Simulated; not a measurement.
The reference is HgS (space group P3_221, No. 154; a = 4.140 Å, c = 9.409 Å; made of chains).

Perturbation: every Hg is replaced by Pb, then cell and atoms are relaxed.

Levels (PAW, earlier PAW set): PBEsol (420 eV, no spin-orbit coupling); HSE06 (420 eV, spin-orbit coupling left out).

The geometry is relaxed with PBEsol, which turns PbS into rock salt (Fm-3m); the levels below are those of this structure.

PBEsol lowest conduction level above the VBM at special points: L 0.20 eV; W 2.09 eV; U 3.24 eV; Γ 5.19 eV

Predict the lowest conduction level above the VBM at special points from HSE06.

The lowest conduction level above the VBM at special points goes from L 0.20 eV; W 2.09 eV; U 3.24 eV; Γ 5.19 eV to L 0.73 eV; W 2.71 eV; U 3.91 eV; Γ 6.06 eV.

Single points use the geometry relaxed with PBEsol. The hybrid gap comes from the SCF mesh plus the semilocal run's edge points and a few special points and is an upper bound. The levels and masses belong to the bands next to the band gap. Whether these cells are dynamically stable was not tested. PbS left the parent's chain structure on relaxing and became rock salt (Fm-3m). No dispersion term is included in the PBEsol runs. Labels are those of the standard path for the cell's own space group.
